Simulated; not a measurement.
The reference is ZnO in the wurtzite structure (space group P6_3mc, No. 186; a = 3.231 Å, c = 5.216 Å). Axes: x lies along a and z along c of the hexagonal cell.

The change: uniaxial strain ε_yy = +2.12 %, all other strain components held at zero; the atoms relax in the strained cell.

Levels (PAW, earlier PAW set): PBEsol (420 eV, spin-orbit coupling left out); r2SCAN (500 eV, no spin-orbit coupling); HSE06 (420 eV, no spin-orbit coupling); PBEsol+SOC (420 eV, with spin-orbit coupling).

One geometry, relaxed with PBEsol, under each level:

The valence-band top lists the three highest levels at Γ (Kramers pairs under SOC), from the VBM.

```csv
level,band gap,lowest conduction level above the VBM at special points,valence-band top at Γ,electron mass,hole mass,pressure
PBEsol,0.66 eV,Γ 0.66 eV; Z 3.33 eV; R 5.56 eV; T 5.57 eV,"0.00, -0.06, -0.11 eV","0.12 mₑ along x, 0.13 mₑ along y, 0.13 mₑ along z (at Γ)",–,-2.95 GPa
r2SCAN,1.19 eV,Γ 1.19 eV; Z 3.88 eV; R 6.23 eV; T 6.24 eV,–,–,–,-2.78 GPa
HSE06,2.46 eV,Γ 2.46 eV; Z 5.21 eV; R 7.52 eV,–,–,–,–
PBEsol+SOC,___,___,___,"0.12 mₑ along x, 0.13 mₑ along y, 0.13 mₑ along z (at Γ)",___,-2.96 GPa
```

Give the withheld PBEsol+SOC results.


- PBEsol+SOC, band gap: 0.65 eV
- PBEsol+SOC, lowest conduction level above the VBM at special points: Γ 0.65 eV; Z 3.32 eV; R 5.55 eV; T 5.56 eV
- PBEsol+SOC, valence-band top at Γ: 0.00, -0.06, -0.12 eV
- PBEsol+SOC, hole mass: 0.15 mₑ along x, 1.2 mₑ along y, 2.4 mₑ along z (at Γ)

Single points use the geometry relaxed with PBEsol. Their cutoffs differ, which shifts pressures a little. The spin-orbit shifts are approximate. Masses are band curvatures over ±0.01 Å⁻¹ around the edge. No phonon test of stability was made. Labels are those of the standard path for the cell's own space group.
